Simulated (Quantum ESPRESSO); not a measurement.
Troubleshooting Quantum ESPRESSO: a failed run on Ge3N4 (P6_3/m, 14 atoms in the cell). The aim is a self-consistent single point with DFT, PBE, plane waves, GBRV 1.5 ultrasoft (PBE) pseudopotentials.

Cell that was meant: a = 8.0509 Å, b = 8.0509 Å, c = 3.0835 Å, α = 90.00°, β = 90.00°, γ = 120.00°.

Part of the input:

```fortran
 nat = 14
 ntyp = 2
 ecutwfc = 50
 ecutrho = 50
 occupations = 'smearing'
 smearing = 'gaussian'
 degauss = 0.00147
```

The program printed (abridged):

```
 %%%%%%%%%%%%%%%%%%%%%%%%%%%%%%%%%%%%%%%%%%%%%%%%%%%%%%%%%%%%%%%%%%%%%%%%%%%%%%
     Error in routine set_cutoff (1):
     ecutrho <= ecutwfc?!?
 %%%%%%%%%%%%%%%%%%%%%%%%%%%%%%%%%%%%%%%%%%%%%%%%%%%%%%%%%%%%%%%%%%%%%%%%%%%%%%

     stopping ...
```

Task: Read the log: what does the program object to, and what is the fix?

Result: The fault is a density cutoff or grid that is too coarse; here the program stops on it instead of giving results. To fix it, restore the density cutoff. The program stopped before any SCF iteration.

The sound input it was made from differs as follows (other fixes are possible):
```diff
- ecutrho = 50
+ ecutrho = 250
```

With that input, the run converged in 12 iterations: free energy E − TS -19633.6622 eV; top of the valence band (on the code's own zero) 8.81 eV; gap on the k-point mesh 2.19 eV; pressure 5.36 GPa; largest force (vector length) 0.057 eV/Å (DFT, PBE, plane waves, GBRV 1.5 ultrasoft (PBE) pseudopotentials).

On the sound input: the starting cell comes from a database of computed structures (which also holds hypothetical and non-ambient phases and stackings), without a prior relaxation at this level. With a pressure of about 5 GPa the cell is away from its equilibrium volume at this level.
